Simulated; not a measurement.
Take Ti₂N in the anti-rutile structure (space group P4_2/mnm, No. 136) as the base.

```
Ti2N
1.0
    4.90217     0.00000     0.00000
    0.00000     4.90217     0.00000
    0.00000     0.00000     3.00343
Ti N
4 2
Direct
  0.79696   0.20304   0.50000
  0.20304   0.79696   0.50000
  0.29696   0.29696   0.00000
  0.70304   0.70304   0.00000
  0.50000   0.50000   0.50000
  0.00000   0.00000   0.00000
```

Cartesian axes are those of the cell as printed.

Method: PBEsol (PAW; 420 eV plane waves; no spin-orbit coupling).

One thing is altered: strain tensor (xx, yy, zz, yz, xz, xy) = (+0.54, +1.06, −1.39, −1.31, −1.79, −0.48) %, atoms relaxed at fixed cell.

Problem. How does this affect the energy relative to the base?

Solution. The energy grows by 16 meV/atom.

Problem. How does this affect the largest internal atomic displacement?

Solution. The largest internal atomic displacement is 0.023 Å.

Without a gap, meshes like the base's 10×10×15 leave anisotropic stresses uncertain by several tenths of a GPa, and small strain energies with them. No phonon test of stability was made. All final runs are without spin polarisation.
